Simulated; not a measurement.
Start from LiNbO3 (space group R3c, No. 161; a = 5.190 Å, c = 14.015 Å (hexagonal axes)).

Computed with PBE (PAW; 420 eV plane waves; no spin-orbit coupling).

For the base:

| Quantity | Result |
|---|---|
| Band gap | 3.54 eV |
| Gap character | indirect, k = (0.125, 0.125, 0.125) in the run's primitive reciprocal basis → k = (0, 0.375, -0.375), both points of the 8 × 8 × 8 mesh |

One thing is altered: the cell is scaled by 1.0225 in all directions, atoms relaxed at fixed cell.

Problem. What happens to the largest internal atomic displacement?

Solution. The largest internal atomic displacement is 0.074 Å.

Problem. How does this affect the band gap?

Solution. The band gap shrinks by 0.015 eV, from 3.54 eV to 3.52 eV.

Problem. Estimate the effect on the gap character.

Solution. The gap character becomes indirect, Γ → k = (0, 0.125, 0.125) in the run's primitive reciprocal basis (base: indirect, k = (0.125, 0.125, 0.125) in the run's primitive reciprocal basis → k = (0, 0.375, -0.375)).

The scaled cell carries an imposed strain; the base is relaxed. Stability against distortions was not tested.
